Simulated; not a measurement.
Base system: ZnSe in the zinc blende structure (space group F-43m, No. 216; a = 5.7330 Å). Axes: x, y, z lie along the cube axes.

Level of theory: PBE (PAW; 420 eV plane waves; spin-orbit coupling left out), earlier PAW set.

A first run, uniaxial strain ε_yy = −1.76 %, gives secant values C11 ≈ 81 GPa and C12 ≈ 48 GPa from its stress. A second run applies isotropic strain −1.54 %.

Problem. What does linear elasticity predict for the bulk modulus −ΔP/(ΔV/V₀) in the second run, and what does the run give?

Solution. Linear elasticity: (C11 + 2 C12)/3 = 59 GPa. The run gives 64 GPa; any difference comes from nonlinear terms at these strains and numerical noise.

Whether these cells are dynamically stable was not tested.
